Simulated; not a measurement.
Surface energy of the (331) surface of alpha tin in its 1x1 cell, outermost plane spacing 0.38 Å in the ideal cut, worked from total energies, which count from the potentials' own zero.

The numbers are results of PBE (plane waves to 420 eV, PAW), not measurements.

Set-up: 14 atoms, 9.5 Å thick at the start (thin: gaps and levels are the slab's own); mesh 8x4x1; 0.1 eV smearing; dipole correction on; all atoms relaxed; held to the part of the start's symmetry that mesh and held atoms allow; no spin, no spin-orbit, no U.

```csv
quantity,value
"slab, Sn14",-84335.4535 eV
"bulk cell, Sn2, on the slab's in-plane mesh",-12048.4225 eV
area of one face,48.291 Å²
```

Question: What surface energy follows, as the mean over the slab's two faces?

Answer: the slab holds N = 7 bulk cells, so E(slab) − N·E(bulk) = 3.504 eV. Divided by 2A = 96.58 Å² this is 36.3 meV/Å², and with 1 eV/Å² = 16.02 J/m², γ = 0.58 J/m².
